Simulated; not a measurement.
Take Pd in the fcc (Cu type) structure (space group Fm-3m, No. 225; a = 3.878 Å; relaxed with 0.1 eV smearing) as the base. Axes: x, y, z lie along the cube axes.

All numbers come from PBEsol (plane waves to 420 eV, PAW, no SOC), earlier PAW set.

A first run, uniaxial strain ε_yy = +1.16 %, gives secant values C11 ≈ 240 GPa and C12 ≈ 170 GPa from its stress. A second run applies uniaxial stress, 2 GPa compression along x.

What does linear elasticity predict for Young's modulus in the second run, and what does the run give?

Linear elasticity: (C11 − C12)(C11 + 2 C12)/(C11 + C12) = 99 GPa with the rounded constants above. The run gives 87 GPa. Much of the difference comes from that rounding, since the small C11 − C12 magnifies it; the rest comes from nonlinear terms at these strains and numerical noise.

Beyond what the load breaks, stability against distortions was not tested. All final runs are without spin polarisation.

The program is an electronic-structure code.
